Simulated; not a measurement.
Structure of molten Si$_{30}$N$_{40}$Mo (periodic cell): The frame is taken from the liquid, at a set temperature of 3300 K (mean kinetic temperature of the stretch 3285 K), run with the CHGNet potential and a short-range wall. N atoms were pushed apart under 1.9 Å during the dynamics, to hinder bonds among them. The volume is set by the preparation, not predicted. It is a model cell: composition and starting density were chosen by hand, and all elements were melted together. Formal charges leave 6 electrons over. The stretch lasted under a few ps.

```
MoN40Si30
1.0
    9.30514     0.00000     0.00000
    0.00000     9.30514     0.00000
    0.00000     0.00000     9.30514
Si N Mo
30 40 1
Direct
  0.80805   0.50065   0.29709
  0.98281   0.26268   0.62165
  0.86407   0.95339   0.93424
  0.99284   0.92434   0.68402
  0.49315   0.61985   0.65785
  0.48112   0.79717   0.16264
  0.72059   0.45845   0.87669
  0.98088   0.51301   0.80671
  0.66427   0.27210   0.46049
  0.76027   0.68742   0.05114
  0.45642   0.22414   0.72046
  0.78854   0.43280   0.60226
  0.29928   0.50617   0.88285
  0.21986   0.60642   0.61519
  0.99977   0.02301   0.32717
  0.22695   0.23336   0.38885
  0.17706   0.05133   0.81836
  0.93509   0.24469   0.09604
  0.98289   0.71249   0.54056
  0.66791   0.87511   0.50777
  0.35963   0.89922   0.62246
  0.14396   0.43919   0.08735
  0.38887   0.33566   0.16410
  0.54428   0.86195   0.92702
  0.94301   0.76326   0.22473
  0.23585   0.81321   0.35381
  0.29052   0.06907   0.12099
  0.46755   0.50500   0.34667
  0.66003   0.09540   0.31639
  0.65833   0.16409   0.97723
  0.41740   0.67772   0.27612
  0.11741   0.27880   0.50791
  0.25928   0.76362   0.53387
  0.84913   0.29369   0.49353
  0.16280   0.02909   0.41424
  0.00958   0.11738   0.92479
  0.16068   0.91368   0.66154
  0.45304   0.17000   0.05767
  0.90189   0.37165   0.72565
  0.51371   0.33665   0.86376
  0.00582   0.83007   0.83258
  0.51586   0.23108   0.56182
  0.84359   0.58586   0.48540
  0.08309   0.62856   0.12499
  0.17335   0.94278   0.14554
  0.98826   0.10077   0.74420
  0.77124   0.68194   0.22428
  0.95197   0.39173   0.20800
  0.37192   0.34218   0.36236
  0.57922   0.70188   0.04390
  0.34070   0.61302   0.75275
  0.88228   0.84855   0.08889
  0.79943   0.29936   0.95505
  0.85860   0.84541   0.55431
  0.84025   0.05241   0.34523
  0.65125   0.57495   0.73128
  0.33637   0.53869   0.06624
  0.20547   0.24014   0.19758
  0.56499   0.95548   0.34508
  0.79684   0.09835   0.11108
  0.40556   0.51202   0.54149
  0.13904   0.41573   0.88770
  0.05337   0.61102   0.68347
  0.04321   0.78678   0.37922
  0.52842   0.80163   0.63189
  0.64344   0.39297   0.30836
  0.86819   0.56372   0.94824
  0.39537   0.90363   0.05286
  0.34626   0.07007   0.73557
  0.70193   0.96166   0.86021
  0.15299   0.78638   0.02189
```

Computed with PBE, scalar-relativistic without spin-orbit coupling (plane waves to 420 eV, PAW). Sampling: the zone centre alone; Fermi-Dirac width 0.1 eV; no spin polarisation.

Q: What static pressure (without the ions' kinetic part) does the frame have on this sampling and cutoff?

A: 5.52 GPa

Q: Which atoms bear the largest forces, and how large is the r.m.s. force component?

A: N47 (7.44 eV/Å along [0.26, -0.64, 0.72]), Si12 (6.52 eV/Å along [-0.18, 0.92, -0.36]), N37 (6.41 eV/Å along [0.96, 0.28, 0.08]), Si2 (6.13 eV/Å along [0.35, -0.79, -0.50]), Si29 (6.12 eV/Å along [0.81, 0.03, -0.58]), N59 (6.11 eV/Å along [-0.28, -0.94, 0.21]), N45 (6.09 eV/Å along [-0.82, -0.50, 0.28]), N41 (6.08 eV/Å along [-0.51, 0.08, 0.86]). The r.m.s. component is 2.34 eV/Å.
